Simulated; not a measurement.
The reference is ZnS in the zinc blende structure (space group F-43m, No. 216; a = 5.357 Å). Axes: x, y, z lie along the cube axes.

Computed with PBEsol, PAW, 420 eV (no SOC).

For the base:

| Property | Result |
|---|---|
| Valence-band top at Γ | 0.00, 0.00, 0.00 eV |
| Valley order | Γ 2.09 eV; X along ⟨100⟩ 3.17 eV; L along ⟨111⟩ 3.24 eV |

Modification: uniaxial strain ε_zz = +3.00 %, all other strain components held at zero; the atoms relax in the strained cell.

### Question
Predict the new valence-band top at Γ, energy relative to the base and valley order.

### Answer
The valence-band top at Γ (three highest levels, from the VBM) changes from 0.00, 0.00, 0.00 eV to 0.00, 0.00, -0.11 eV; the energy increases by 5.7 meV/atom; the valley order (the lowest conduction-band minima on the path, energy above the VBM, named in the base's zone) goes from Γ 2.09 eV; X along ⟨100⟩ 3.17 eV; L along ⟨111⟩ 3.24 eV to Γ 1.92 eV; L along [111] 3.13 eV; X along [010] 3.16 eV; X along [001] 3.31 eV.

The levels and masses belong to the bands next to the band gap. No phonon test of stability was made.
